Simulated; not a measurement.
Results of r²SCAN0 (PAW) for antifluorite K2O.

Settings: plane-wave cutoff 520 eV, 8×8×8 k mesh, Fermi–Dirac smearing 0.01 eV, scalar-relativistic PAW data made under PBE.

The cell is scaled about its equilibrium volume:

```
V (Å³/atom)  P (GPa)  direct gap at Γ (eV)  smallest gap on the k mesh (eV)
-----------  -------  --------------------  -------------------------------
20.030          2.06                 4.971                            4.338
20.557          0.98                 4.818                            4.230
21.294         -0.30                 4.618                            4.088
21.612         -0.78                 4.536                            4.030
22.139         -1.49                 4.407                            3.936
```

The fundamental gap (4.12 eV at the equilibrium volume, on the SCF mesh) lies elsewhere than Γ–Γ.
